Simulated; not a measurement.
Start from P in the black-P type structure (space group Cmce, No. 64; a = 3.3224 Å, b = 10.1950 Å, c = 4.1630 Å; layered, stacked along the Cartesian y axis).

Calculations: PBE-D3(BJ) (plane waves to 420 eV, PAW, without spin-orbit coupling).

Base values:

| Property | Value |
|---|---|
| Volume per atom | 17.63 Å³ |
| Band gap | zero |

Now apply this change: a negative pressure, −2 GPa.

What happens to the volume per atom?

The volume per atom grows by 1.85 Å³ to 19.48 Å³.

How does this affect the band gap?

The band gap stays zero.

Load acts through the strain it causes; cell and atoms are relaxed under it. No phonon test of stability was made. The zero or small gap of P can change with the level of theory.

The program is a quantum-chemistry and plane-wave code.
